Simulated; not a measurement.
## KNbO3: H interstitial (started 1.99 Å from the nearest host atom)

The reference is a 20-atom supercell of KNbO3 in the cubic perovskite structure (space group Pm-3m, No. 221; a = 3.986 Å) at its relaxed geometry.

The change: a neutral H interstitial (started 1.99 Å from the nearest host atom), atoms relaxed at fixed cell, starting from a slightly rattled geometry.

Computed with PBEsol (plane waves to 420 eV, PAW, scalar-relativistic without spin-orbit coupling). Γ-centred 4×4×4 mesh, Fermi–Dirac width 0.01 eV.

```tsv
quantity	base	changed	shift
pressure	0.0 GPa	3.6 GPa	+3.6 GPa
gap of the supercell	1.53 eV	zero	–
total moment of the cell	–	0.0 μB	–
largest displacement of a host atom from its site in the perfect cell	–	0.13 Å	–
final site of the added atom	–	1 O at 0.98 Å and 2 K at 2.29 Å and 2 Nb at 2.37 Å	–
```

The magnetic state is the one reached from the starting moments; the real material's order can differ, and small cells can't hold many antiferromagnetic ones. The cell is small, so the values are those of an ordered compound at a high defect concentration; dilute-limit values will differ. A case with no gap was solved on a k-mesh chosen for an insulator, which is coarse for it. Starting moments died away, wholly or in part, for H interstitial (started 1.99 Å from the nearest host atom); another magnetic solution may exist. No Hubbard U is applied, and correlation can decide whether such a compound is a metal. Many cubic perovskites are stable only at high temperature; tilts and polar distortions were not tested. The defect cell is spin-polarised and ends with 0.0 μB. This is not the structure that KNbO3 has at room temperature and ambient pressure.

The program is a first-principles code.
